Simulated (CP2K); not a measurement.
A zone-centre phonon calculation of a sheet of TiS2 (3 atoms in the cell) with CP2K.

Level of theory: PBE, GPW, DZVP-MOLOPT-SR-GTH basis, GTH-PBE potentials (GTH_POTENTIALS) (CP2K).

```yaml
crystal:
  lattice:
    - [3.42375, 0.00000, 0.00000]
    - [-1.71187, 2.96505, 0.00000]
    - [0.00000, 0.00000, 16.78371]
  atoms:
    - { symbol: Ti, position: [0.99754, 0.99573, 0.50225] }
    - { symbol: S, position: [0.33380, 0.66061, 0.58227] }
    - { symbol: S, position: [0.66866, 0.34366, 0.41548] }
```

Reference input (self-consistent single point, DFT PBE, GPW, DZVP-MOLOPT-SR-GTH basis, GTH-PBE potentials (GTH_POTENTIALS)): CUTOFF = 600 Ry; REL_CUTOFF = 60 Ry; SMEAR/METHOD = GAUSSIAN; SIGMA = 0.136 eV; KPOINTS/SCHEME = MONKHORST-PACK 8 8 1; GAMMA_CENTERED = T; XC_FUNCTIONAL = PBE; Ti/BASIS_SET = DZVP-MOLOPT-SR-GTH; Ti/POTENTIAL = GTH-PBE-q12; S/BASIS_SET = DZVP-MOLOPT-SR-GTH; S/POTENTIAL = GTH-PBE-q6; METHOD = GPW. This run's input differs from it in these lines:

```diff
@@ -2,3 +2,3 @@
   PROJECT calc
-  RUN_TYPE ENERGY_FORCE
+  RUN_TYPE VIBRATIONAL_ANALYSIS
   PRINT_LEVEL MEDIUM
@@ -7,3 +7,2 @@
   METHOD Quickstep
-  STRESS_TENSOR ANALYTICAL
   &DFT
@@ -14,2 +13,3 @@
       EPS_DEFAULT 1E-10
+      EXTRAPOLATION USE_GUESS
     &END QS
@@ -22,3 +22,3 @@
       SCF_GUESS ATOMIC
-      EPS_SCF 1E-6
+      EPS_SCF 1E-8
       MAX_SCF 100
@@ -47,12 +47,2 @@
     &PRINT
-      &MO
-        EIGENVALUES T
-        OCCUPATION_NUMBERS T
-        NDIGITS 8
-        FILENAME mo
-        &EACH
-          QS_SCF 0
-        &END EACH
-        ADD_LAST NUMERIC
-      &END MO
       &MULLIKEN ON
@@ -86,6 +76,13 @@
     &END FORCES
-    &STRESS_TENSOR ON
-    &END STRESS_TENSOR
   &END PRINT
 &END FORCE_EVAL
+&VIBRATIONAL_ANALYSIS
+  DX 0.01
+  FULLY_PERIODIC T
+  NPROC_REP 1
+  &PRINT
+    &PROGRAM_RUN_INFO ON
+    &END PROGRAM_RUN_INFO
+  &END PRINT
+&END VIBRATIONAL_ANALYSIS
```

Log, with long lists cut:

```
 GLOBAL| Method name                                                        CP2K
 GLOBAL| Project name                                                       calc
 GLOBAL| Run type                                           VIBRATIONAL_ANALYSIS

 CELL| Volume [angstrom^3]:                                           170.381434
   [... lines left out ...]
     1 Ti  -1.703722E-01 -9.539988E-02  4.037673E-03  2.229736E-02
     2 Ti   6.809192E-02 -1.605618E-01 -6.690279E-03 -3.797421E-02
     3 Ti   2.282324E-03 -3.047158E-02  8.538725E-02 -7.538201E-01
     4 S    7.080450E-01  3.745541E-01 -3.373542E-02 -2.418658E-02
     5 S   -3.593461E-01  7.025688E-01  8.684577E-02 -2.110564E-03
     6 S    6.469471E-02 -3.717105E-02  6.457432E-01  5.364260E-01
     7 S   -5.007691E-01 -2.584018E-01  2.881171E-02 -2.989991E-03
     8 S    2.763594E-01 -5.067153E-01 -7.870973E-02  4.853955E-02
     9 S   -6.741447E-02  7.336861E-02 -7.483034E-01  3.729729E-01

 VIB| Frequencies after removal of the rotations and translations

 VIB| Internal  Low frequencies ---
 VIB|  9.7732425E-02  2.4687006E-01  1.2242917E+00  1.3061446E+00  2.1958439E+00
 VIB|  2.9683282E+00

 VIB|                        NORMAL MODES - CARTESIAN DISPLACEMENTS
 VIB|
 VIB|                         1                    2                    3
 VIB|Frequency (cm^-1)  6.8612566663E+01    1.0904820880E+02    2.4284366847E+02
 VIB|Red.Masses (a.u.)  3.8969499121E+01    3.9028960512E+01    3.2424145645E+01
 VIB|Frc consts (a.u.)  6.9426232785E-03    1.7563679441E-02    7.2362498916E-02
  ATOM  EL               X     Y     Z       X     Y     Z       X     Y     Z
     1  Ti              0.64 -0.16  0.03   -0.16 -0.64  0.03    0.14 -0.06 -0.00
     2  S              -0.29  0.09 -0.02    0.06  0.31 -0.02   -0.71  0.36 -0.07
     3  S              -0.67  0.16 -0.02    0.18  0.65 -0.03    0.50 -0.28  0.07

 VIB|                         4                    5                    6
 VIB|Frequency (cm^-1)  2.5083027629E+02    3.2522584805E+02    3.7812926212E+02
 VIB|Red.Masses (a.u.)  3.2447674644E+01    3.2141923229E+01    3.9402494763E+01
 VIB|Frc consts (a.u.)  7.7256483530E-02    1.2865699809E-01    2.1320419189E-01
  ATOM  EL               X     Y     Z       X     Y     Z       X     Y     Z
     1  Ti             -0.08 -0.13 -0.02   -0.00  0.01 -0.07    0.02 -0.03 -0.68
     2  S               0.38  0.71 -0.04    0.03 -0.09 -0.65   -0.03 -0.00  0.60
     3  S              -0.26 -0.51  0.07   -0.03  0.08  0.75   -0.00  0.05  0.42
```

One self-consistency cycle converged in 29 iterations; the run repeats such cycles for each displaced geometry.

Summary of the result:
```
Property                                                                       Result
--------------------------------------------------------  ---------------------------
Zone-centre frequencies (cm⁻¹; negative means imaginary)  69, 109, 243, 251, 325, 378
```

The starting cell was generated: these elements placed on a structure prototype, without a prior relaxation; it need not be a known phase or ordering of this composition. Its atoms were displaced at random, and the frequencies were taken at that geometry, where forces reach 0.79 eV/Å. They are therefore not the phonons of the relaxed sheet and don't show whether it is stable. Spin polarisation is off, so a magnetic state, if there is one, cannot be reached. Values carry the incompleteness of an atom-centred basis.

Cost on one core of a shared machine: roughly 8 min.
